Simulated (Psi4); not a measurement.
Psi4 1.11, B3LYP/def2-svp: two GaH2AsH2 units ([GaH2][AsH2].[GaH2][AsH2]), 12 atoms. The geometry is a generated start, not checked to be a minimum at this level; each As is bound to one Ga only, so it isn't the AsH2-bridged dimer.

- task = gradient
- method = b3lyp
- basis = def2-svp
- memory = 7 GB
- scf_type = df (default)
- guess = auto, which took SAD (default)
- diis_max_vecs = 10 (default)
- scf_initial_accelerator = adiis (default)
- e_convergence = 1e-08 (default)
- d_convergence = 1e-08 (default)
- basis functions (reference run) = 168
- grid points (reference run) = 2169784

```xyz
12

Ga     1.2213    -0.4761    -0.0551
Ga    -1.4087     0.6028    -0.0506
As    -0.5500     2.8653    -0.2198
H      0.8452     2.3176    -0.4522
H     -0.3155     2.8309     1.2796
H      1.2217     0.0529     1.4710
H      2.3778     0.3829    -0.7945
As     0.2002    -2.4280    -1.0523
H     -0.8354    -2.4314     0.0423
H      1.1058    -3.2822    -0.1835
H     -1.8049    -0.1961     1.2854
H     -2.0573    -0.2386    -1.2704
```

Yardstick: the run with dft_radial_points = 200, dft_spherical_points = 974, dft_pruning_scheme = none (default), which is not proven converged either. One run each, on a shared machine, so no times are given.

Settings tried, all else as in the reference:
- dft_radial_points = 99, dft_spherical_points = 590
- dft_radial_points = 75 (default), dft_spherical_points = 434
- dft_radial_points = 150, dft_spherical_points = 770
- dft_radial_points = 25, dft_spherical_points = 50
- dft_radial_points = 50, dft_spherical_points = 194
- dft_radial_points = 35, dft_spherical_points = 110
- dft_radial_points = 99, dft_spherical_points = 590, dft_pruning_scheme = treutler
- dft_radial_points = 75 (default), dft_spherical_points = 302 (default), dft_pruning_scheme = robust
- dft_radial_points = 75 (default), dft_spherical_points = 302 (default)
- dft_radial_points = 75 (default), dft_spherical_points = 302 (default), dft_pruning_scheme = treutler
- dft_radial_points = 99, dft_spherical_points = 590, dft_pruning_scheme = robust

### Question
Sort the settings: which keep to the reference within 1.0 meV/atom in energy, 10 meV/Å in forces (largest component), and which don't?

### Answer
Within it: dft_radial_points = 150, dft_spherical_points = 770; dft_radial_points = 99, dft_spherical_points = 590, dft_pruning_scheme = robust; dft_radial_points = 99, dft_spherical_points = 590; dft_radial_points = 75 (default), dft_spherical_points = 434; dft_radial_points = 75 (default), dft_spherical_points = 302 (default), dft_pruning_scheme = robust; dft_radial_points = 75 (default), dft_spherical_points = 302 (default). Outside: dft_radial_points = 75 (default), dft_spherical_points = 302 (default), dft_pruning_scheme = treutler; dft_radial_points = 99, dft_spherical_points = 590, dft_pruning_scheme = treutler; dft_radial_points = 50, dft_spherical_points = 194; dft_radial_points = 35, dft_spherical_points = 110; dft_radial_points = 25, dft_spherical_points = 50.

```csv
setting,grid points,energy against the reference,difference in forces (largest component)
the reference,2169784,—,—
"dft_radial_points = 150, dft_spherical_points = 770",1293658,−0.0014 meV/atom,0.19 meV/Å
"dft_radial_points = 99, dft_spherical_points = 590, dft_pruning_scheme = robust",458461,under 0.001 meV/atom,0.58 meV/Å
"dft_radial_points = 99, dft_spherical_points = 590",656169,under 0.001 meV/atom,0.60 meV/Å
"dft_radial_points = 75 (default), dft_spherical_points = 434",368102,+0.12 meV/atom,0.62 meV/Å
"dft_radial_points = 75 (default), dft_spherical_points = 302 (default), dft_pruning_scheme = robust",175076,+0.11 meV/atom,5.3 meV/Å
"dft_radial_points = 75 (default), dft_spherical_points = 302 (default)",256748,+0.11 meV/atom,5.3 meV/Å
"dft_radial_points = 75 (default), dft_spherical_points = 302 (default), dft_pruning_scheme = treutler",140228,+0.45 meV/atom,15 meV/Å
"dft_radial_points = 99, dft_spherical_points = 590, dft_pruning_scheme = treutler",340669,+0.38 meV/atom,16 meV/Å
"dft_radial_points = 50, dft_spherical_points = 194",111466,−2.7 meV/atom,39 meV/Å
"dft_radial_points = 35, dft_spherical_points = 110",44401,−70 meV/atom,130 meV/Å
"dft_radial_points = 25, dft_spherical_points = 50",14479,+830 meV/atom,390 meV/Å
```

Total energies are compared; such shifts often cancel in part in energy differences. The gradients leave out the derivatives of the grid weights. The tolerance is a choice made for this comparison.
